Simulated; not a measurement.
Base system: BP in the zinc blende structure (space group F-43m, No. 216).

```
BP
1.0
    0.00000     2.27414     2.27414
    2.27414     0.00000     2.27414
    2.27414     2.27414     0.00000
P B
1 1
Direct
  0.75000   0.75000   0.75000
  0.00000   0.00000   0.00000
```

The other end (x = 1) is BAs in the zinc blende structure (space group F-43m, No. 216): 13.90 Å³/atom, gap 1.21 eV.

Level of theory: DFT with PBE, PAW potentials and a 420 eV plane-wave cutoff, scalar-relativistic without spin-orbit coupling, earlier PAW set.

As replaces a fraction x of P; each row is one arrangement (x, atoms in the cell, starting space group or random), fully relaxed.

One change was made to it. Results:

```tsv
quantity	base	after
gap character (in this cell's own zone, which can be folded)	–	indirect, Γ → Γ–Z (40 % along)
band gap	1.25 eV	1.14 eV
mean first-shell distances	–	P–B 1.992 Å (end compound 1.969 Å), As–B 2.075 Å (end compound 2.082 Å)
```

### Question
Which of these changes matches the shifts?
(A) x(As) = 0.75, 8 atoms, Pmm2
(B) x(As) = 0.5, 4 atoms, R3m
(C) x(As) = 0.5, 8 atoms, I-42d

### Answer
A, x(As) = 0.75, 8 atoms, Pmm2. For comparison, the band gap in the other runs: x(As) = 0.5, 8 atoms, I-42d gives 1.19 eV; x(As) = 0.5, 4 atoms, R3m gives 1.09 eV.

Each cell is one ordered arrangement of few atoms, which overstates ordering effects compared with a random alloy. Whether these cells are dynamically stable was not tested. Labels are those of the standard path for the cell's own space group.
